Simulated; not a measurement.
# Bi: response to strain

Base system: Bi (space group Imma, No. 74, within 0.01 Å; a cell from a computed database, its experimental status unchecked; relaxed with 0.1 eV smearing).

```yaml
crystal:
  lattice:
    - [3.53707, -3.13097, -0.03009]
    - [3.53707, 3.13097, -0.03009]
    - [-1.52926, 0.00000, 2.93803]
  atoms:
    - { symbol: Bi, position: [0.25003, 0.25003, 0.37671] }
    - { symbol: Bi, position: [0.74997, 0.74997, 0.62329] }
```

Cartesian axes are those of the cell as printed.

Strains are applied to the cell and any free atomic positions relax.

Computed with DFT with PBEsol, PAW potentials and a 420 eV plane-wave cutoff, scalar-relativistic without spin-orbit coupling.

Notes on the quantities. energy relative to the base: free energy F; pressure: mean of the normal stresses, compression positive.

```
case                            volume per atom  energy relative to the base  pressure
------------------------------  ---------------  ---------------------------  --------
base                                   32.39 Å³                   0 meV/atom   0.0 GPa
uniaxial strain ε_xx = +5.51 %         34.18 Å³                 +18 meV/atom  -2.6 GPa
tensor shear ε_xz = −3.36 %            32.36 Å³                +7.8 meV/atom   0.1 GPa
tensor shear ε_yz = −1.60 %            32.38 Å³                +0.4 meV/atom   0.0 GPa
```

Stability against distortions was not tested. This is not the structure that Bi has at room temperature and ambient pressure.
